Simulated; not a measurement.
Starting structure for SiCl3 on the (100) surface of germanium (p(2x2) alternately buckled dimers; a constructed slab, bottom: dihydride, held), one in a cell of 66 Å², started at the site 'hollow Ge-Ge-Ge-Ge over Ge at depth 3.2 Å'.

```yaml
crystal:
  lattice:
    - [8.14587, 0.00000, 0.00000]
    - [0.00000, 8.14587, 0.00000]
    - [0.00000, 0.00000, 30.50000]
  atoms:
    - { symbol: Ge, position: [0.25000, 0.00000, 0.34812] }
    - { symbol: Ge, position: [0.75000, 0.00000, 0.34812] }
    - { symbol: Ge, position: [0.25000, 0.50000, 0.34812] }
    - { symbol: Ge, position: [0.75000, 0.50000, 0.34812] }
    - { symbol: Ge, position: [0.25000, 0.25000, 0.39534] }
    - { symbol: Ge, position: [0.75000, 0.25000, 0.39534] }
    - { symbol: Ge, position: [0.25000, 0.75000, 0.39534] }
    - { symbol: Ge, position: [0.75000, 0.75000, 0.39534] }
    - { symbol: Ge, position: [0.99798, 0.25025, 0.44210] }
    - { symbol: Ge, position: [0.50202, 0.24975, 0.44210] }
    - { symbol: Ge, position: [0.99798, 0.74975, 0.44210] }
    - { symbol: Ge, position: [0.50202, 0.75025, 0.44210] }
    - { symbol: Ge, position: [0.99146, 0.00000, 0.48903] }
    - { symbol: Ge, position: [0.50156, 0.00000, 0.48925] }
    - { symbol: Ge, position: [0.99844, 0.50000, 0.48925] }
    - { symbol: Ge, position: [0.50854, 0.50000, 0.48903] }
    - { symbol: Ge, position: [0.24535, 0.00000, 0.53298] }
    - { symbol: Ge, position: [0.74599, 0.00000, 0.53930] }
    - { symbol: Ge, position: [0.25465, 0.50000, 0.53298] }
    - { symbol: Ge, position: [0.75401, 0.50000, 0.53930] }
    - { symbol: Ge, position: [0.25000, 0.25000, 0.57925] }
    - { symbol: Ge, position: [0.75000, 0.25000, 0.58772] }
    - { symbol: Ge, position: [0.25000, 0.75000, 0.57925] }
    - { symbol: Ge, position: [0.75000, 0.75000, 0.58772] }
    - { symbol: Ge, position: [0.01083, 0.23375, 0.63209] }
    - { symbol: Ge, position: [0.48917, 0.26625, 0.63209] }
    - { symbol: Ge, position: [0.01083, 0.76625, 0.63209] }
    - { symbol: Ge, position: [0.48917, 0.73375, 0.63209] }
    - { symbol: Ge, position: [0.07854, 0.00000, 0.68573] }
    - { symbol: Ge, position: [0.37519, 0.00000, 0.65713] }
    - { symbol: Ge, position: [0.12481, 0.50000, 0.65713] }
    - { symbol: Ge, position: [0.42146, 0.50000, 0.68573] }
    - { symbol: H, position: [0.39806, 0.00000, 0.31517] }
    - { symbol: H, position: [0.10194, 0.00000, 0.31517] }
    - { symbol: H, position: [0.89806, 0.00000, 0.31517] }
    - { symbol: H, position: [0.60194, 0.00000, 0.31517] }
    - { symbol: H, position: [0.39806, 0.50000, 0.31517] }
    - { symbol: H, position: [0.10194, 0.50000, 0.31517] }
    - { symbol: H, position: [0.89806, 0.50000, 0.31517] }
    - { symbol: H, position: [0.60194, 0.50000, 0.31517] }
    - { symbol: Si, position: [0.22687, 0.23842, 0.74540] }
    - { symbol: Cl, position: [0.46257, 0.23842, 0.76835] }
    - { symbol: Cl, position: [0.10902, 0.44254, 0.76835] }
    - { symbol: Cl, position: [0.10902, 0.03429, 0.76835] }
```

Calculation: PBE (plane waves to 420 eV, PAW).

Set-up: 44 atoms, 11.3 Å thick at the start with caps and adatoms under the adsorbate (thin: gaps and levels are the slab's own); mesh 3x3x1; 0.01 eV smearing; dipole correction on; 24 atoms held, the rest relaxed; no symmetry held; spin-polarised, no spin-orbit, no U, no dispersion correction. Held atoms (counted from 1): 1, 2, 3, 4, 5, 6, 7, 8, 9, 10, 11, 12, 13, 14, 15, 16, 33, 34, 35, 36, 37, 38, 39, 40.

Question: Which atoms move most when this structure relaxes, how far, and what energy is gained?

Answer: the energy falls by 2.55 eV. The run ends with a moment of 0.0 μB a cell, a value that depends on the mesh. At the end it is bonded to Ge. In PBE it is, or lies within 0.03 eV of, the lowest of the starts that converged. Moves over a fifth of the largest (Å, atoms counted from 1):

| atom | Δx | Δy | Δz |
|---|---|---|---|
| Cl43 | -2.81 | -3.53 | -0.54 |
| Cl42 | -2.87 | -0.29 | 0.28 |
| Si41 | -1.71 | -1.93 | -0.02 |
| Cl44 | -0.10 | -1.97 | 0.26 |

Path of the relaxation:

```
step  E − E_final (eV)  largest force component (eV/Å)
----  ----------------  ------------------------------
1                2.552                           2.763
8                0.461                           0.251
14               0.134                           0.115
21               0.046                           0.139
28               0.033                           0.043
36               0.015                           0.080
43               0.003                           0.086
50               0.000                           0.018
```
